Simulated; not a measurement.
YSi2 (0 0 1) on Si0.75Ge0.25, ordered (1 1 1) (film strained to the substrate, started from cuts of the bulks and a machine-learned relaxation)

A periodic stack without vacuum, YSi2 (0 0 1) on Si0.75Ge0.25, ordered (1 1 1) (film strained to the substrate, started from cuts of the bulks and a machine-learned relaxation): substrate slab Ge5Si15, film Y6Si8, surface cells [[1, 0], [0, 1]] and [[0, -1], [2, 2]], film strained by -4.8 and -4.8 %, outermost planes GeSi/Si and Y/Y as cut, which need not be the usual terminations and can put a slab off its formula.

The start was prepared with a machine-learned potential, and the result is one local minimum, with the in-plane cell held and forces under 0.04 eV/Å; the film can end far from its bulk form.

Calculation: PBE (plane waves to 420 eV, PAW). No spin–orbit coupling; the runs are not spin-polarised; PBE gaps are too small against experiment. Its k-point mesh 9×5×1, Fermi–Dirac width 0.05 eV.

```
Quantity                                                                                   Value
-------------------------------------------------------------------------------  ---------------
interface area                                                                           26.5 Å²
period                                                                                   27.08 Å
gaps between the outermost planes at the two interfaces                          2.04 and 2.06 Å
Si–Y contacts across the interfaces within 1.22 times the sum of covalent radii   9, mean 3.05 Å
Ge–Y contacts across the interfaces within 1.22 times the sum of covalent radii   3, mean 3.11 Å
```

```
CELL_PARAMETERS angstrom
      3.91166     0.00034     0.13717
     -3.91112     6.77541    -0.31453
      0.99814    -0.18135    27.14703
ATOMIC_POSITIONS crystal
  Ge 0.51489 0.70666 0.03848
  Ge 0.94053 0.18563 0.14508
  Ge 0.21898 0.52702 0.27068
  Ge 0.51892 0.88294 0.38212
  Ge 0.79403 0.22038 0.50638
  Si 0.77120 0.46217 0.03667
  Si 0.59638 0.83134 0.12463
  Si 0.63534 0.36791 0.12013
  Si 0.93632 0.68784 0.15753
  Si 0.90191 0.19252 0.23590
  Si 0.90727 0.70192 0.24399
  Si 0.23489 0.04159 0.26766
  Si 0.18276 0.53546 0.35989
  Si 0.20663 0.05726 0.35539
  Si 0.51511 0.38367 0.39144
  Si 0.48232 0.89052 0.47016
  Si 0.48707 0.40048 0.48064
  Si 0.82148 0.74616 0.50302
  Si 0.63165 0.10013 0.59038
  Si 0.90476 0.87184 0.58751
  Y  0.24730 0.25310 0.66561
  Y  0.26399 0.77024 0.66577
  Y  0.20222 0.28181 0.81293
  Y  0.20183 0.78118 0.81269
  Si 0.89748 0.43818 0.73521
  Si 0.89636 0.93841 0.73763
  Si 0.56215 0.60430 0.73829
  Si 0.56246 0.10550 0.74010
  Y  0.15701 0.31053 0.96074
  Y  0.14170 0.79397 0.95914
  Si 0.84147 0.45765 0.88602
  Si 0.84273 0.95921 0.88681
  Si 0.50802 0.62482 0.88773
  Si 0.50691 0.12528 0.89080
```
